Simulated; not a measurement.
The parent structure is TiS3 (space group P2_1/m, No. 11; layered, stacked along the Cartesian z axis).

```xyz
8
Lattice="4.9031 0.0000 0.0000 0.0000 3.3727 0.0000 -1.0896 0.0000 8.6129" Properties=species:S:1:pos:R:3 pbc="T T T"
Ti     0.6797     2.5295     5.6427
Ti     3.1338     0.8432     2.9702
S      4.1393     2.5295     1.4538
S     -0.3258     0.8432     7.1591
S      0.6780     0.8432     3.8617
S      3.1355     2.5295     4.7513
S      1.7260     0.8432     7.1068
S      2.0875     2.5295     1.5061
```

Levels (PAW): PBE-D3(BJ) (420 eV, scalar-relativistic without spin-orbit coupling); HSE06 (420 eV, spin-orbit coupling left out); PBE+SOC (420 eV, spin-orbit coupling included).

One geometry, relaxed with PBE-D3(BJ), under each level:

```json
[
 {"level": "PBE-D3(BJ)", "band gap": "0.23 eV", "lowest conduction level above the VBM at special points": "B 0.23 eV; Γ 0.38 eV; A 0.51 eV"},
 {"level": "HSE06", "band gap": "1.11 eV", "lowest conduction level above the VBM at special points": "B 1.11 eV; Γ 1.24 eV; A 1.37 eV"},
 {"level": "PBE+SOC", "band gap": "0.23 eV", "lowest conduction level above the VBM at special points": "B 0.23 eV; Γ 0.37 eV; A 0.50 eV; Y₂ 0.53 eV"}
]
```

Single points use the geometry relaxed with PBE-D3(BJ). HSE06 gaps are upper bounds (no full band path). The spin-orbit shifts are approximate. Stability against distortions was not tested. The runs without spin-orbit coupling are not spin-polarised. A zero or small gap of TiS3 can be the functional's error rather than a property of the material.
